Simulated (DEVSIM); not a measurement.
Device: Ti/Ta2O5/p-InP capacitor, at 300 K.

| layer (left to right) | material | thickness (nm) | Na (cm⁻³) |
|---|---|---|---|
| 1 | Ta2O5 | 11.0 | - |
| 2 | InP | 4000 | 2.4e16 |

Metal gate on the left, work function 4.33 eV. Fixed charge at the semiconductor interface 0 cm⁻² (in units of +e); no interface traps.

The device is made up for the run: typed textbook-type constants, with dimensions and the other settings drawn at random. Values at 300 K.

| parameter | Ta2O5 | InP |
|---|---|---|
| gap (eV) | 4.4 | 1.344 |
| affinity (eV) | 3.3 | 4.38 |
| permittivity | 24 | 12.5 |
| Nc (cm⁻³) | - | 5.7e17 |
| Nv (cm⁻³) | - | 1.1e19 |

Simulated with DEVSIM: 1D Poisson equation in equilibrium, Boltzmann statistics, complete ionisation; no quantum confinement or tunnelling. Metal contacts follow the ideal Schottky-Mott rule: no Fermi-level pinning, no interface dipoles.

Q: Tabulate band edges, carrier densities and field at -0.6 V on the gate.

A: Energies count from the Fermi level of the right contact; mesh points crowd at the junctions.

| x (μm) | Ec (eV) | Ev (eV) | n (cm⁻³) | p (cm⁻³) | field (V/cm) |
|---|---|---|---|---|---|
| 0.000 | 1.630 | -2.770 | < 1e2 | < 1e2 | 33000 |
| 0.001326 | 1.634 | -2.766 | < 1e2 | < 1e2 | 33000 |
| 0.003980 | 1.643 | -2.757 | < 1e2 | < 1e2 | 33000 |
| 0.007672 | 1.655 | -2.745 | < 1e2 | < 1e2 | 33000 |
| 0.01043 | 1.664 | -2.736 | < 1e2 | < 1e2 | 33000 |
| 0.01152 | 0.589 | -0.755 | 7.1e7 | 2300000 | 63000 |
| 0.01377 | 0.604 | -0.740 | 4.1e7 | 4000000 | 62000 |
| 0.02146 | 0.650 | -0.694 | 6800000 | 2.4e7 | 59000 |
| 0.03605 | 0.733 | -0.611 | 270000 | 6.1e8 | 54000 |
| 0.07098 | 0.902 | -0.442 | 400 | 4.2e11 | 42000 |
| 0.1477 | 1.125 | -0.219 | < 1e2 | 2.3e15 | 16000 |
| 0.4175 | 1.186 | -0.158 | < 1e2 | 2.4e16 | ≈ 0 |
| 0.9292 | 1.186 | -0.158 | < 1e2 | 2.4e16 | ≈ 0 |
| 2.142 | 1.186 | -0.158 | < 1e2 | 2.4e16 | ≈ 0 |
| 3.380 | 1.186 | -0.158 | < 1e2 | 2.4e16 | ≈ 0 |
| 3.732 | 1.186 | -0.158 | < 1e2 | 2.4e16 | ≈ 0 |
| 3.892 | 1.186 | -0.158 | < 1e2 | 2.4e16 | ≈ 0 |
| 3.959 | 1.186 | -0.158 | < 1e2 | 2.4e16 | ≈ 0 |
| 3.994 | 1.186 | -0.158 | < 1e2 | 2.4e16 | ≈ 0 |
| 4.004 | 1.186 | -0.158 | < 1e2 | 2.4e16 | ≈ 0 |
| 4.009 | 1.186 | -0.158 | < 1e2 | 2.4e16 | ≈ 0 |
| 4.011 | 1.186 | -0.158 | < 1e2 | 2.4e16 | ≈ 0 |
